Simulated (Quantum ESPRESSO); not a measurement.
# Several settings converged on LiF (Fm-3m, 2 atoms in the cell)

```xyz
2
Lattice="-2.0210 0.0000 2.0210 0.0000 2.0210 2.0210 -2.0210 2.0210 0.0000" Properties=species:S:1:pos:R:3 pbc="T T T"
Li     0.0000     0.0000     0.0000
F     -2.0210     2.0210     2.0210
```

Base method: PBE, SSSP 1.1.2 efficiency (PBE) pseudopotentials (plane waves; Quantum ESPRESSO 7.5).

Base settings: ecutwfc = 40 Ry; ecutrho = 320 Ry; occupations = smearing; smearing = fd; degauss = 0.0036749 Ry; potentials = {Li: li_pbe_v1.4.uspp.F.UPF, F: f_pbe_v1.4.uspp.F.UPF}; K_POINTS = automatic 10 10 10 0 0 0; conv_thr = 1e-11 Ry.

The count of work is k-points × plane waves × bands × iterations; it is no time. Core times come from one kind of shared machine, to one figure; runs under 30 s give none.

**Zone-centre phonons against the cutoff**

In this ladder: occupations = fixed; smearing = default; degauss = default; nbnd = 9; ph.x.tr2_ph = 1e-14; ph.x.fildyn = dyn.G; ph.x.epsil = true; dynmat.x.fildyn = dyn.G; dynmat.x.asr = crystal. Moved along: ecutrho.

The mesh stays at the base's, so the ladder's end is converged at best in this setting alone.

Frequencies are those of the unrelaxed cell, without the LO-TO term of polar crystals.

Only quantities that move along the ladder and can be compared are tabulated.

| ecutwfc | highest zone-centre frequency (cm⁻¹) | largest Born charge (mean of the diagonal) (e) | mean ε∞ |
|---|---|---|---|
| 20 Ry | 49.4 | 0.903 | 2.037 |
| 24 Ry | 281.3 | 0.975 | 2.028 |
| 28 Ry | 290.7 | 1.027 | 2.037 |
| 34 Ry | 285.7 | 1.048 | 2.045 |
| 40 Ry | 284.3 | 1.049 | 2.046 |
| 60 Ry | 284.6 | 1.051 | 2.047 |

Coarsest ecutwfc that holds the highest zone-centre frequency within 10 cm⁻¹ of the last step, with all finer ones: 24 Ry; the step before is off by 240 cm⁻¹.

Coarsest ecutwfc that holds the largest Born charge (mean of the diagonal) within 0.02 e of the last step, with all finer ones: 34 Ry; the step before is off by 0.024 e.

**Zone-centre phonons against the SCF threshold**

In this ladder: occupations = fixed; smearing = default; degauss = default; nbnd = 9; ph.x.tr2_ph = 1e-14; ph.x.fildyn = dyn.G; ph.x.epsil = true; dynmat.x.fildyn = dyn.G; dynmat.x.asr = crystal.

The mesh stays at the base's, so the ladder's end is converged at best in this setting alone.

Frequencies are those of the unrelaxed cell, without the LO-TO term of polar crystals.

Only quantities that move along the ladder and can be compared are tabulated.

```csv
conv_thr,highest zone-centre frequency (cm⁻¹)
7.3e-05 Ry,266.6
7.3e-07 Ry,289.8
7.3e-09 Ry,282.2
7.3e-11 Ry,284.2
7.3e-13 Ry,284.3
```

Coarsest conv_thr that holds the highest zone-centre frequency within 5 cm⁻¹ of the last step, with all finer ones: 7.3e-09 Ry; the step before is off by 5.5 cm⁻¹.

**The size of the supercell around a displaced atom**

On LiF (Fm-3m, 4 atoms in the cell), and larger cells.

Steps: 2 x 1 x 1 supercell, one F atom moved by 0.02 angstrom along z; 2 x 2 x 1 supercell, one F atom moved by 0.02 angstrom along z; and so on, with the mesh thinned in proportion.

Only quantities that move along the ladder and can be compared are tabulated.

```tsv
atoms	largest change of a force by the displacement (eV/Å)	count of work / last	core time / last (rough)
4	0.0756	0.056	–
8	0.1051	0.093	0.06
16	0.1011	0.20	0.1
24	0.1039	0.84	0.7
36	0.1067	1.0	1
```

Smallest size that holds the largest change of a force by the displacement within 0.005 eV/Å: not settled: the last two steps still differ by 0.0029 eV/Å, over half the tolerance, so the ladder does not show it.

On the base run: the starting cell has typed, rounded lattice constants, without a prior relaxation at this level. Its lattice was rescaled by up to half a per cent.
